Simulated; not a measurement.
Pressure series in Na2CO3

The reference is Na2CO3 (space group P6_3/mmc, No. 194; a = 5.276 Å, c = 6.355 Å; a cell from a computed database, its experimental status unchecked).

Cell and atoms are relaxed at each pressure.

Levels (PAW): PBE (420 eV, without spin-orbit coupling); r2SCAN (500 eV, no SOC).

The base cell above is that of PBE; each level relaxes its own structures.

| case | shift of the gap caused by the change, PBE | shift of the gap caused by the change, r2SCAN |
|---|---|---|
| pressure −2 GPa | -0.21 eV | -0.20 eV |
| pressure −1 GPa | -0.10 eV | -0.10 eV |
| pressure 3 GPa | +0.25 eV | ___ |
| pressure 7 GPa | +0.51 eV | +0.52 eV |
| pressure 15 GPa | +0.91 eV | +0.94 eV |
| pressure 30 GPa | +1.49 eV | +1.54 eV |
| pressure 50 GPa | +1.55 eV | ___ |
| pressure 75 GPa | +1.54 eV | ___ |
| pressure 100 GPa | +1.55 eV | ___ |

Task: Complete the table.

Result: 
- pressure 3 GPa, shift of the gap caused by the change, r2SCAN: +0.25 eV
- pressure 50 GPa, shift of the gap caused by the change, r2SCAN: +1.53 eV
- pressure 75 GPa, shift of the gap caused by the change, r2SCAN: +1.53 eV
- pressure 100 GPa, shift of the gap caused by the change, r2SCAN: +1.54 eV

The two levels differ by at most about 0.05 eV. Near ties aside, they put the cases in the same order.

From pressure 30 GPa on, the axis ratios lie over 15 % from the base's, so the cell there is far from its starting form. Load acts through the strain it causes; cell and atoms are relaxed under it. No phonon test of stability was made. No other phases were tried under pressure.
